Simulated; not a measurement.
Consider interstitial Cu in beta Ga2O3, charge state +1. The step: Cu moves alone to another site; the atom moves 3.07 Å along (0.00, -1.00, 0.00) of the unit cell; the moving atom starts with neighbours 2 O at 1.82 Å and ends with 2 O at 1.82 Å. DFT values are from the program (plane-wave PAW, 420 eV unless said) in a cell of 160 host sites, spin-restricted, static, with no finite-size correction. The charge state is imposed; whether it is stable for some Fermi level was not computed. Sites that were not tried may lie lower. The start lies 1.18 eV above the lowest site run (PBE). For the PBE band: the check of the saddle point's order was inconclusive, and it lies on a symmetry element of the cell, where a band can be held.

```csv
Level,Forward barrier (eV),Cost of the band or of the saddle's single point
"CHGNet universal potential (has no charge state), its own band",0.60,-
"PBE, the Γ point alone, band relaxed",0.84,roughly 2.5 core-hours
"PBE, a 2×2×2 k-point mesh shifted by half a step, same geometries",0.90,around 28 core-minutes (rough)
"r2SCAN at 500 eV, the Γ point alone, same geometries",0.85,around 8 core-minutes (rough)
```

The program is a code for electronic structure.
